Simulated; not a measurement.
The parent structure is MoS2 in the 2H-MoS2 type structure (space group P6_3/mmc, No. 194; a = 3.109 Å, c = 11.709 Å; layered, stacked along the Cartesian z axis).

Perturbation: a negative pressure, −1 GPa.

Levels (PAW): PBEsol-D3(BJ) (420 eV, spin-orbit coupling left out); r2SCAN (500 eV, without spin-orbit coupling); HSE06 (420 eV, without spin-orbit coupling).

One geometry, relaxed with PBEsol-D3(BJ), under each level:

| level | band gap | lowest conduction level above the VBM at special points |
|---|---|---|
| PBEsol-D3(BJ) | 0.60 eV | K 1.05 eV; H 1.06 eV; M 1.61 eV; L 1.64 eV |
| r2SCAN | 0.75 eV | K 1.14 eV; H 1.14 eV; M 1.73 eV; L 1.76 eV |
| HSE06 | 1.17 eV | K 1.54 eV; H 1.54 eV; M 2.26 eV; Γ 2.78 eV |

Single points use the geometry relaxed with PBEsol-D3(BJ). Their cutoffs differ, which shifts pressures a little. HSE06 was sampled on its mesh, a few special points and the semilocal edge points, so its gap is an upper bound. Its row covers only Γ, K, H and M; the level at L was not listed, so its absence says nothing of its height. Load acts through the strain it causes; cell and atoms are relaxed under it. Stability against distortions was not tested.
